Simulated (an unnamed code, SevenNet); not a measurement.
# WS2 (R3m, No. 160, 3 atoms in the cell; start mp-9813; a measured phase of this formula has another space group): properties by level of theory

```csv
level (code),lattice parameter a (Å),c axis length (Å)
SevenNet-0,3.188,23.411
SevenNet-l3i5,3.191,22.635
LDA (unnamed code),3.130,18.178
PBE (unnamed code),3.188,22.456
```

Caveats: WS2 is layered, and PBE lacks the dispersion forces that bind its layers, as do potentials trained on PBE data, so c comes out too long and is poorly determined, since the energy hardly changes with the layer spacing there (SevenNet-0, SevenNet-l3i5, PBE); the relaxation could not lower the start's symmetry, so the cell can be a saddle point above a distorted one (SevenNet-0, SevenNet-l3i5, PBE). The unnamed code's density-functional and Hartree–Fock values are scalar-relativistic unless marked +SOC, with PAW data made under PBE.

The crystal itself was run without spin with LDA, PBE; a magnetic state was not tried in these runs.

Static lattice: no zero-point or thermal effects.

A start named mp-… is a Materials Project structure, which need not be a measured phase.

The unnamed code is a program for electronic structure.
